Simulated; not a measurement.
Start from CaO in the rock salt structure (space group Fm-3m, No. 225; a = 4.8308 Å). Axes: x, y, z lie along the cube axes.

All numbers come from an electronic-structure code, PBE, PAW, cutoff 420 eV, without spin-orbit coupling, earlier PAW set.

Base values:

| Property | Value |
|---|---|
| Electron mass | 1.4 mₑ along k, 0.44 mₑ across (at X) |

One thing is altered: tensile biaxial strain of 0.66 % in the plane normal to [111], as in epitaxy on a mismatched substrate; the out-of-plane cell vector and the atoms relax.

Question: Predict the new out-of-plane strain.

Answer: The out-of-plane strain is -0.35 %.

Question: How does this affect the electron mass?

Answer: The electron mass changes from 1.4 mₑ along k, 0.44 mₑ across (at X) to 1.4 mₑ along k, 0.45 mₑ across (at X).

The levels and masses belong to the bands next to the band gap. Effective masses come from finite differences of ±0.01 Å⁻¹. Along k means along the line from Γ to the band edge. Stability against distortions was not tested.
